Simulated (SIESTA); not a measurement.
Band structure of Hf₂HC (R-3m, 4 atoms in the cell).

```xyz
4
Lattice="1.6456 0.9501 5.1784 -1.6456 0.9501 5.1784 0.0000 -1.9002 5.1784" Properties=species:S:1:pos:R:3 pbc="T T T"
Hf     0.0000     0.0000    11.7360
Hf     0.0000     0.0000     3.7992
H      0.0000     0.0000     0.0000
C      0.0000     0.0000     7.7676
```

Level of theory: SIESTA with GGA PBEsol, numerical atomic orbitals DZP, PseudoDojo PBEsol standard norm-conserving potentials (rewritten from UPF to PSML).

Settings: XC.functional = GGA; XC.authors = PBEsol; potentials = PseudoDojo PBEsol standard; PAO.BasisSize = DZP; PAO.EnergyShift = 0.01 Ry; MeshCutoff = 300 Ry; kgrid.MonkhorstPack = 11 11 11; OccupationFunction = MP; OccupationMPOrder = 0; ElectronicTemperature = 100 meV; MaxSCFIterations = 150; SCF.Mixer.Method = Broyden; SCF.Mixer.Weight = 0.25; SCF.Mixer.History = 8.

The starting cell comes from a database of computed structures (which also holds hypothetical and non-ambient phases and stackings), without a prior relaxation at this level. Spin-orbit coupling is off. Values carry the incompleteness of an atom-centred basis.

Levels in eV from the Fermi level, bands 11 to 16:
| point | 11 | 12 | 13 | 14 | 15 | 16 |
|---|---|---|---|---|---|---|
| Γ | -5.86 | -3.12 | -3.12 | 0.70 | 0.70 | 1.46 |
| L | -4.59 | -3.07 | -2.75 | -2.02 | -0.62 | 2.43 |
| B1 | -4.42 | -4.11 | -2.93 | -1.08 | -0.01 | 1.13 |
| B | -4.42 | -4.11 | -2.93 | -1.08 | -0.01 | 1.13 |
| Z | -3.10 | -2.92 | -2.92 | -0.17 | 1.11 | 1.11 |
| X | -4.43 | -4.12 | -2.94 | -1.13 | 0.09 | 0.95 |
| Q | -4.43 | -4.12 | -2.94 | -1.13 | 0.09 | 0.95 |
| F | -5.50 | -3.01 | -2.94 | -2.32 | 0.38 | 3.60 |
| P1 | -5.58 | -3.02 | -2.95 | -2.18 | -0.03 | 3.45 |
| P | -5.58 | -3.02 | -2.95 | -2.18 | -0.03 | 3.45 |

Bands cross the Fermi level along this path, so the cell is metallic at this level.

Higher empty bands are left out: an atom-centred basis made for the valence describes them poorly.
